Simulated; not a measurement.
## HfO2: carrier doping

Consider HfO2 (space group P4_2/nmc, No. 137).

```
HfO2
1.0
    3.60443     0.00000     0.00000
    0.00000     3.60443     0.00000
    0.00000     0.00000     5.26427
Hf O
2 4
Direct
  0.00000   0.00000   0.00000
  0.50000   0.50000   0.50000
  0.00000   0.50000   0.19324
  0.00000   0.50000   0.69324
  0.50000   0.00000   0.30676
  0.50000   0.00000   0.80676
```

Carriers are added at fixed cell with a uniform background; the Fermi–Dirac width is that of 300 K.

All numbers come from PBE (PAW, no SOC).

Notes on the quantities. Fermi level from band edge: Fermi level relative to the doped band's edge (positive inside the band; to 0.05 eV).

```csv
variant,Fermi level from band edge,largest internal atomic displacement,gap between the host's bands,gap character
undoped,–,–,4.67 eV,"indirect, Z → Γ"
electrons 3.0×10^21 cm⁻³,+0.40 eV,–,4.66 eV,"indirect, Z → Γ"
electrons 7.0×10^21 cm⁻³,+0.50 eV,0.012 Å,4.67 eV,"indirect, Z → Γ"
electrons 1.0×10^22 cm⁻³,+0.55 eV,0.016 Å,4.67 eV,"indirect, Z → Γ"
electrons 2.0×10^22 cm⁻³,+0.70 eV,0.299 Å,3.51 eV,–
holes 3.0×10^21 cm⁻³,+0.10 eV,0.012 Å,4.74 eV,"indirect, Z → Γ"
holes 7.0×10^21 cm⁻³,?,0.040 Å,?,"indirect, A → Γ"
holes 1.0×10^22 cm⁻³,+0.55 eV,0.293 Å,?,"indirect, M → Γ"
holes 2.0×10^22 cm⁻³,+0.70 eV,0.299 Å,4.27 eV,–
```

Task: Fill in the withheld entries from the trend.

Result: 
- holes 7.0×10^21 cm⁻³, Fermi level from band edge: +0.15 eV
- holes 7.0×10^21 cm⁻³, gap between the host's bands: 4.77 eV
- holes 1.0×10^22 cm⁻³, gap between the host's bands: 3.86 eV

Charged cell with a jellium background: band edges are those of the host's band count, energies are not comparable with the neutral cell, and many-body gap narrowing is missing. Spin-orbit coupling, missing from the scalar runs, can matter with Hf. No phonon test of stability was made. This is not the structure that HfO2 has at room temperature and ambient pressure. Labels are those of the standard path for the cell's own space group.
